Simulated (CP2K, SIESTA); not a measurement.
A CP2K input for a self-consistent single point of La₂O₃ (P1, 5 atoms in the cell) (DFT PBE, GPW, DZVP-MOLOPT-SR-GTH basis, GTH-PBE potentials (GTH_POTENTIALS)):

```
&GLOBAL
  PROJECT bulk
  RUN_TYPE ENERGY_FORCE
  PRINT_LEVEL MEDIUM
&END GLOBAL
&FORCE_EVAL
  METHOD Quickstep
  STRESS_TENSOR ANALYTICAL
  &DFT
    BASIS_SET_FILE_NAME BASIS_MOLOPT
    BASIS_SET_FILE_NAME BASIS_MOLOPT_UCL
    POTENTIAL_FILE_NAME GTH_POTENTIALS
    &QS
      METHOD GPW
      EPS_DEFAULT 1E-10
    &END QS
    &MGRID
      CUTOFF 500
      REL_CUTOFF 50
      NGRIDS 5
    &END MGRID
    &SCF
      SCF_GUESS ATOMIC
      EPS_SCF 1E-7
      MAX_SCF 100
      ADDED_MOS 8
      &DIAGONALIZATION
        ALGORITHM STANDARD
      &END DIAGONALIZATION
      &MIXING
        METHOD BROYDEN_MIXING
        ALPHA 0.3
        NBUFFER 10
      &END MIXING
      &SMEAR ON
        METHOD FERMI_DIRAC
        ELECTRONIC_TEMPERATURE [K] 232.09
      &END SMEAR
    &END SCF
    &KPOINTS
      SCHEME MONKHORST-PACK 6 6 4
      GAMMA_CENTERED T
    &END KPOINTS
    &XC
      &XC_FUNCTIONAL PBE
      &END XC_FUNCTIONAL
    &END XC
    &PRINT
      &MO
        EIGENVALUES T
        OCCUPATION_NUMBERS T
        NDIGITS 8
        FILENAME mo
        &EACH
          QS_SCF 0
        &END EACH
        ADD_LAST NUMERIC
      &END MO
      &MULLIKEN ON
      &END MULLIKEN
    &END PRINT
  &END DFT
  &SUBSYS
    &CELL
      A 3.85216400 0.00000000 0.00000000
      B -1.92608200 3.33607200 0.00000000
      C 0.00000000 0.00000000 5.98971100
      PERIODIC XYZ
    &END CELL
    &COORD
      La       1.91890157     1.11941229     4.53497791
      La      -0.01424145     2.18919050     1.47616428
      O        1.94515021     1.12092686     2.10508992
      O       -0.00090141     2.24568354     3.87296510
      O        0.00325508    -0.00306919    -0.00977521
    &END COORD
    &KIND La
      BASIS_SET DZVP-MOLOPT-SR-GTH
      POTENTIAL GTH-PBE-q11
    &END KIND
    &KIND O
      BASIS_SET DZVP-MOLOPT-SR-GTH
      POTENTIAL GTH-PBE-q6
    &END KIND
  &END SUBSYS
  &PRINT
    &FORCES ON
    &END FORCES
    &STRESS_TENSOR ON
    &END STRESS_TENSOR
  &END PRINT
&END FORCE_EVAL
```

Question: Translate this input to SIESTA.

Answer: One input that does it (others would too):

```
# files in the folder: La.psml O.psml (PseudoDojo PBE standard)
SystemName  La2O3
SystemLabel la2o3

NumberOfAtoms                5
NumberOfSpecies              2
%block ChemicalSpeciesLabel
  1 57 La
  2 8 O
%endblock ChemicalSpeciesLabel
LatticeConstant              3.852164 Ang
%block LatticeVectors
     1.000000000    0.000000000    0.000000000
    -0.500000000    0.866025434    0.000000000
     0.000000000    0.000000000    1.554895119
%endblock LatticeVectors
AtomicCoordinatesFormat      Ang
%block AtomicCoordinatesAndAtomicSpecies
     1.918901566    1.119412287    4.534977910  1
    -0.014241450    2.189190496    1.476164276  1
     1.945150212    1.120926864    2.105089921  2
    -0.000901406    2.245683539    3.872965102  2
     0.003255079   -0.003069186   -0.009775208  2
%endblock AtomicCoordinatesAndAtomicSpecies

XC.functional                GGA
XC.authors                   PBE
PAO.BasisSize                DZP
PAO.EnergyShift              0.01 Ry
MeshCutoff                   350 Ry
%block kgrid.MonkhorstPack
    6   0   0  0.0
    0   6   0  0.0
    0   0   4  0.0
%endblock kgrid.MonkhorstPack
OccupationFunction           FD
ElectronicTemperature        232.09 K

MaxSCFIterations             150
SCF.Mixer.Method             Broyden
SCF.Mixer.Weight             0.25
SCF.Mixer.History            6
SCF.DM.Tolerance             1.0E-05
Diag.ParallelOverK           true
WriteForces                  true
```

Basis settings and potentials, where a program has them, do not carry over. This input uses DFT, GGA PBE, numerical atomic orbitals DZP, PseudoDojo PBE standard norm-conserving potentials (rewritten from UPF to PSML).

The starting cell comes from a database of computed structures (which also holds hypothetical and non-ambient phases and stackings), without a prior relaxation at this level. Its atoms were displaced at random from the sites of space group no. 164. For this run, on top of that: lattice scaled by 0.98.
